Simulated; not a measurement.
Reference: CaO (Fm-3m), r2SCAN, rigid bands (plane waves, PAW, scalar-relativistic); axes and stresses refer to this cell.

```
CaO
1.0
    0.00000     2.38357     2.38357
    2.38357     0.00000     2.38357
    2.38357     2.38357     0.00000
Ca O
1 1
Direct
  0.00000   0.00000   0.00000
  0.50000   0.50000   0.50000
```

- electron conductivity mass = 0.57 mₑ
- Seebeck coefficient, p-type 1e19 cm⁻³ = 454 μV/K
- Seebeck coefficient, n-type 1e19 cm⁻³ = -333 μV/K

| Change | electron conductivity mass | Seebeck coefficient, p-type 1e19 cm⁻³ | Seebeck coefficient, n-type 1e19 cm⁻³ |
|---|---|---|---|
| biaxial stress in (001) of -4.4 GPa (compression positive) | ? | 416 μV/K | -267 μV/K |
| biaxial stress in (001) of 2.2 GPa (compression positive) | 0.56 mₑ | ? | -320 μV/K |
| biaxial stress in (001) of 6.6 GPa (compression positive) | ? | 425 μV/K | -300 μV/K |
| biaxial stress in (111) of -2.2 GPa (compression positive) | 0.57 mₑ | 431 μV/K | ? |
| biaxial stress in (111) of 4.4 GPa (compression positive) | 0.56 mₑ | 418 μV/K | -331 μV/K |
| hydrostatic pressure of -4.4 GPa (compression positive) | 0.58 mₑ | 457 μV/K | -336 μV/K |

Some entries are withheld; supply them.


- biaxial stress in (001) of -4.4 GPa (compression positive), electron conductivity mass: 0.58 mₑ
- biaxial stress in (001) of 2.2 GPa (compression positive), Seebeck coefficient, p-type 1e19 cm⁻³: 445 μV/K
- biaxial stress in (001) of 6.6 GPa (compression positive), electron conductivity mass: 0.56 mₑ
- biaxial stress in (111) of -2.2 GPa (compression positive), Seebeck coefficient, n-type 1e19 cm⁻³: -334 μV/K

Masses are for dilute carriers at 300 K, harmonic means over directions unless an axis is named. Seebeck coefficients are for the stated density at 300 K, with one relaxation time for all states and whether or not that doping can be reached. Spin-orbit coupling is left out unless a row names it. Cells and atoms are relaxed with PBEsol, and stresses and pressures are the targets of that relaxation; r2SCAN gives the bands only.  The structure type is held under load, also where the real crystal would transform.
